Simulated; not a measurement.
# Rock-salt TaC

The numbers are results of PBE (PAW), not measurements.

Numerical settings: plane-wave cutoff 500 eV, 14×14×1 k mesh (along the axes of the cell as run), Fermi–Dirac smearing 0.05 eV, scalar-relativistic PAW data made under PBE.

Cell: relaxed at this level.

surface energy of the (100) face: 1.50 J/m²
work function of the (100) face: 3.63 eV

The slab of 12 atoms is relaxed and unreconstructed.

Spin–orbit coupling is not included.

Static lattice: no zero-point or thermal effects.
